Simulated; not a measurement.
Method: PBE (plane waves to 420 eV, PAW).

Electrostatic potential energy of an electron, averaged over planes parallel to the surface, in eV from the Fermi level, for W on a Pd site (surface) in a 3x3 cell of the 1x1 (111) surface of fcc Pd:

| z (Å) | V (eV) |
|---|---|
| 5.20 | 5.25 |
| 5.49 | 5.25 |
| 5.78 | 5.25 |
| 6.07 | 5.24 |
| 6.36 | 5.24 |
| 6.64 | 5.23 |
| 6.93 | 5.21 |
| 7.22 | 5.16 |
| 7.51 | 5.07 |
| 7.80 | 4.85 |
| 8.09 | 4.37 |
| 8.38 | 3.29 |
| 8.67 | 0.65 |
| 8.96 | -5.74 |
| 9.24 | -13.10 |
| 9.53 | -17.69 |
| 9.82 | -15.55 |
| 10.11 | -8.79 |
| 10.40 | -1.73 |
| 10.69 | 1.27 |
| 10.98 | -0.39 |
| 11.27 | -6.78 |
| 11.56 | -13.96 |
| 11.84 | -17.91 |
| 12.13 | -15.18 |
| 12.42 | -8.32 |
| 12.71 | -1.47 |
| 13.00 | 1.05 |
| 13.29 | -0.98 |
| 13.58 | -7.60 |
| 13.87 | -14.64 |
| 14.16 | -18.05 |
| 14.44 | -14.79 |
| 14.73 | -7.86 |
| 15.02 | -1.38 |
| 15.31 | 0.29 |
| 15.60 | -2.61 |
| 15.89 | -9.38 |
| 16.18 | -15.82 |
| 16.47 | -18.17 |
| 16.76 | -14.00 |
| 17.04 | -6.72 |
| 17.33 | -0.16 |
| 17.62 | 2.88 |
| 17.91 | 4.11 |
| 18.20 | 4.66 |
| 18.49 | 4.91 |
| 18.78 | 5.03 |
| 19.07 | 5.08 |
| 19.36 | 5.11 |
| 19.64 | 5.12 |
| 19.93 | 5.12 |
| 20.22 | 5.13 |
| 20.51 | 5.13 |
| 20.80 | 5.13 |

Set-up: 36 atoms, 6.8 Å thick at the start (thin: gaps and levels are the slab's own); mesh 4x4x1; 0.1 eV smearing; dipole correction on; 9 atoms held, the rest relaxed; start symmetry kept, larger cells not searched; no spin, no spin-orbit, no U.

The vacuum level lies 5.13 eV above the Fermi level over the top face and 5.25 eV above it under the bottom face.
